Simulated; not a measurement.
**MoTe2 with two functionals, two layers a cell, second shifted by a/√3 one way, start P-6m2**

Base system: MoTe$_{2}$ in the 2H-MoS2 type structure (space group P6_3/mmc, No. 194; a = 3.497 Å, c = 13.697 Å; layered, stacked along the Cartesian z axis).

(Cell as relaxed with PBE-D3(BJ).)

Levels (PAW, earlier PAW set): PBE-D3(BJ) (420 eV, no spin-orbit coupling); r2SCAN+rVV10 (500 eV, no spin-orbit coupling).

Each level relaxes its own structure.

```json
[
 {"base": "volume per atom", "PBE-D3(BJ)": "24.17 Å³", "r2SCAN+rVV10": "25.68 Å³"},
 {"base": "lattice parameter a", "PBE-D3(BJ)": "3.497 Å", "r2SCAN+rVV10": "3.542 Å"},
 {"base": "band gap", "PBE-D3(BJ)": "0.60 eV", "r2SCAN+rVV10": "0.87 eV"}
]
```

The change: the layers are restacked (two layers a cell, second shifted by a/√3 one way, start P-6m2; a/√3 is a third of the long diagonal of a hexagonal layer's cell, and shifts in brackets are in units of the in-plane vectors) and relaxed.

| quantity | PBE-D3(BJ) | r2SCAN+rVV10 |
|---|---|---|
| band gap | 0.63 eV | (withheld) |
| gap character (in this cell's own zone, which can be folded) | indirect, Γ → K–Γ (38 % along) | (withheld) |
| volume per atom | 24.32 Å³ | (withheld) |

Question: Predict the r2SCAN+rVV10 column.

Answer: 
- band gap, r2SCAN+rVV10: 0.91 eV
- gap character (in this cell's own zone, which can be folded), r2SCAN+rVV10: indirect, Γ → K–Γ (40 % along)
- volume per atom, r2SCAN+rVV10: 25.84 Å³

PBE-D3(BJ)'s band gap lies 0.28 eV below r2SCAN+rVV10's; PBE-D3(BJ)'s volume per atom lies 1.52 Å³ below r2SCAN+rVV10's (5.9 %); the two agree on the gap character. Neither level is exact; r2SCAN+rVV10 is the comparison here, not a measurement.

Spin-orbit coupling, missing from the scalar runs, can matter with Te. Whether these cells are dynamically stable was not tested. The program warned that a D3 coordination switch lies within reach, so dispersion energies are less smooth here. Labels are those of the standard path for the cell's own space group.
